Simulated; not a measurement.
Input:

```yaml
crystal:
  lattice:
    - [4.15753, 0.00000, 0.00000]
    - [0.00000, 4.15753, 0.00000]
    - [0.00000, 0.00000, 4.03280]
  atoms:
    - { symbol: Ba, position: [0.00000, 0.00000, 0.00000] }
    - { symbol: Hf, position: [0.50000, 0.50000, 0.50000] }
    - { symbol: O, position: [0.50000, 0.00000, 0.50000] }
    - { symbol: O, position: [0.00000, 0.50000, 0.50000] }
    - { symbol: O, position: [0.50000, 0.50000, 0.00000] }
```

No spin polarisation.

The values are results of PBEsol, no spin-orbit coupling, not measurements. Γ-centred 8×8×8 mesh, Fermi–Dirac width 0.05 eV.

Q: Predict the space group, pressure, valence-band top at Γ and hole mass.

A: 
- Space group: P4/mmm (No. 123)
- Pressure (mean of the normal stresses, compression positive): 5.81 GPa
- Valence-band top at Γ (three highest levels, from the VBM): 0.00, -0.10, -0.10 eV
- Hole mass: 0.27 mₑ along z, 2.9 mₑ across (at Γ)

With Hf present, leaving out spin-orbit coupling can change the band edges. The levels and masses belong to the bands next to the band gap. The cells carry an imposed strain or load. Effective masses come from finite differences of ±0.01 Å⁻¹. No phonon test of stability was made. The cell was made from BaHfO$_{3}$ in the cubic perovskite structure (space group Pm-3m, No. 221) by this change: uniaxial strain ε_zz = −3.00 %.
